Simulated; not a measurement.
Input and output of a self-consistent single point for CuRhO2 (R-3m, 4 atoms in the cell) (unnamed code).

Method: LDA (PW92), PAW files made with PBE (plane waves; the unnamed code).

```
CuRhO2
1.0
    1.56132     0.90143     5.75614
   -1.56132     0.90143     5.75614
    0.00000    -1.80285     5.75614
Cu Rh O
1 1 2
Cartesian
  0.00000   0.00000   0.00000
  0.00000   0.00000   8.63421
  0.00000   0.00000  15.41788
  0.00000   0.00000   1.85054
```

Reference input (self-consistent single point, DFT, LDA (PW92), plane waves, PAW files made with PBE): kpoints.mp_grid.grid = 6 6 6; hamiltonian.xc = lda; hamiltonian.pseudopotentials = {kind: paw} (the program's default PAW files); scf.occupations.method = fermi_dirac; scf.occupations.width = 0.0037 Ry. This run's input differs from it in these lines:

Unnamed-code input:
```diff
@@ -12,3 +12,3 @@
 kpoints:
-  mp_grid: { grid: [6, 6, 6] }
+  mp_grid: { grid: [7, 7, 7] }
 hamiltonian:
```

Output (repeated stretches shortened):

```
SCF iter   1: F=—  HF=-13944.464287 eV  |F-HF|=—  |Δ(HF+E_count)|=         —  Δρ=1.46e-1  dr2=1.64e1  ethr=3.10e-3  ⟨swp⟩=5.5  Hψ=4535  notcnv=0
all-band conjugate gradients solve this SCF's bands
preconditioner: auto → Kerker (q_TF=auto, 2.723 Å⁻¹)
SCF iter   2: F=—  HF=-13943.102784 eV  |F-HF|=—  |Δ(HF+E_count)|=    1.36e0  Δρ=7.19e-2  dr2=4.15e0  ethr=3.10e-3  ⟨swp⟩=2.0  Hψ=2365  notcnv=0
   [... lines left out ...]
SCF iter   7: F=—  HF=-13942.300255 eV  |F-HF|=—  |Δ(HF+E_count)|=   4.43e-4  Δρ=6.01e-4  dr2=3.66e-4  ethr=2.72e-6  ⟨swp⟩=2.0  Hψ=1858  notcnv=0  defer=9
SCF iter   8: F=—  HF=-13942.300174 eV  |F-HF|=—  |Δ(HF+E_count)|=   8.11e-5  Δρ=2.73e-4  dr2=4.65e-5  ethr=7.62e-7  ⟨swp⟩=1.5  Hψ=1449  notcnv=0  defer=9
SCF iter   9: F=—  HF=-13942.300166 eV  |F-HF|=—  |Δ(HF+E_count)|=   7.69e-6  Δρ=7.35e-5  dr2=2.23e-6  ethr=9.69e-8  ⟨swp⟩=2.3  Hψ=1681  notcnv=0  defer=9
SCF iter  10: F=-13942.300166 eV  HF=-13942.300166 eV  |F-HF|=5.59e-8  |Δ(HF+E_count)|=   4.57e-7  Δρ=1.09e-5  dr2=5.62e-8  ethr=2.08e-10  ⟨swp⟩=4.4  Hψ=5468  notcnv=0
SCF 1 converged in 10 iterations: F = -13942.300166 eV  dr2 = 5.62e-8
Free energy (F): -13942.300166 eV
Internal energy: -13942.300093 eV  (E = F + TS)
E sigma→0 (E₀):  -13942.300129 eV
Entropy (-TS):   -0.000072 eV (-0.018 meV/atom)
Fermi energy:    11.625746 eV
--- Forces (eV/Å), atoms counted from 1 ---
  atom   1  Cu    -0.00000000     0.00000000     0.00000000
  atom   2  Rh     0.00000000     0.00000000     0.00000000
  atom   3  O      0.00000000     0.00000001    -0.29438892
  atom   4  O      0.00000000    -0.00000001     0.29438892
--- Stress (GPa, compression-positive) ---
      -13.642910       0.000000       0.000000
        0.000000     -13.642910       0.000000
        0.000000       0.000000     -19.358565
  P = ⅓ Tr σ = -15.5481 GPa (-155.481 kbar)
  The stress holds the Pulay correction. Without it, at fixed plane waves, as pw.x and ABINIT print it: P = -16.0632 GPa
```

The run converged in 10 iterations. Against the reference run the free energy hardly moves (within 1 meV/atom), the pressure moves little (-15.56 to -15.55 GPa), the largest force hardly changes (0.293 to 0.294 eV/Å) and the gap on the mesh goes from 0.646 to 0.686 eV.

The starting cell comes from a database of computed structures (which also holds hypothetical and non-ambient phases and stackings), without a prior relaxation at this level. Its lattice was rescaled by a random factor within 2.5 % of one. With a pressure of about -16 GPa the cell is away from its equilibrium volume at this level. The unnamed code's pressure includes its estimate of the finite-basis (Pulay) stress. Without the estimate this run gives -16.06 GPa.
